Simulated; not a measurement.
Consider a 16-atom cell of (Cu,Ag)GaO2 started in the delafossite structure, site fractions Cu 0.250, Ag 0.750, short-range order -0.33 in the first shell of the mixed sites (0 is random, a negative value favours unlike neighbours), space group C2/m at the end, an ordered arrangement that its symmetry holds. Its start:

```
CELL_PARAMETERS angstrom
      3.02356     5.23506    -0.00014
      3.02192    -5.23412     0.00000
     -1.51136    -0.87258    -6.18644
ATOMIC_POSITIONS crystal
  Ga 0.50000 0.24894 0.50000
  Ga 0.50000 0.75106 0.50000
  Ga 0.99759 0.24879 0.49077
  Ga 0.00241 0.75121 0.50923
  Ag 0.00000 0.50000 0.00000
  Ag 0.00000 0.00000 0.00000
  Ag 0.50000 0.50000 0.00000
  Cu 0.50000 0.00000 0.00000
  O  0.11686 0.05271 0.34264
  O  0.11686 0.56415 0.34264
  O  0.60169 0.05084 0.31438
  O  0.61416 0.55708 0.33976
  O  0.88314 0.43585 0.65736
  O  0.88314 0.94729 0.65736
  O  0.38584 0.44292 0.66024
  O  0.39831 0.94916 0.68562
```

Values marked by level come from PBE (plane waves to 420 eV, PAW); HSE06 (plane waves to 420 eV, PAW). Geometries and values that name no level are of the first. Scalar-relativistic, without spin–orbit coupling; PBE gaps are too small against experiment. Its k-point mesh 5×4×4, Fermi–Dirac width 0.01 eV. HSE06 ran on meshes of its own (3×3×3); its edges and gaps are taken over the mesh and over extra points off it, mostly where PBE has its edges.

Problem. Predict the alloy's volume, bond lengths and gap.

Solution. 
- volume per atom: 12.20 Å³
- Ga–O bonds: 2.023 Å on average, from 1.993 to 2.073 (24)
- Ag–O bonds: 2.092 Å on average, from 2.084 to 2.096 (6)
- Cu–O bonds: 1.943 Å on average, from 1.943 to 1.943 (2)
- PBE gap over the mesh and listed points off it: 0.50 eV
- HSE06 gap (3×3×3 mesh): 1.84 eV
